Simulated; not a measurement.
A structure of TiS2 on TiS2 (TiS2 octahedral (1T); facing S atop S, which symmetry holds and which is mostly a maximum against sliding) off equilibrium:

```xyz
6
Lattice="3.3720 0.0000 0.0000 -1.6860 2.9202 0.0000 0.0000 0.0000 26.8200" Properties=species:S:1:pos:R:3 pbc="T T T"
S      1.6860     0.9734     9.0000
Ti     0.0000     0.0000    10.4300
S      0.0000     1.9468    11.8600
S      0.0000     1.9468    14.9600
Ti     0.0000     0.0000    16.3900
S      1.6860     0.9734    17.8200
```

Computed with PBE+D3(BJ) (plane waves to 420 eV, PAW). Spin–orbit coupling is left out; the runs are not spin-polarised. Its k-point mesh 15×15×1, Fermi–Dirac width 0.05 eV. A dipole correction is on.

Q: What forces act on the atoms (eV/Å, in the order given)?

A: 
| atom | Fx | Fy | Fz |
|---|---|---|---|
| S1 | 0.000 | 0.000 | -0.022 |
| Ti2 | 0.000 | 0.000 | 0.127 |
| S3 | 0.000 | 0.000 | -0.203 |
| S4 | 0.000 | 0.000 | 0.203 |
| Ti5 | 0.000 | 0.000 | -0.127 |
| S6 | 0.000 | 0.000 | 0.022 |
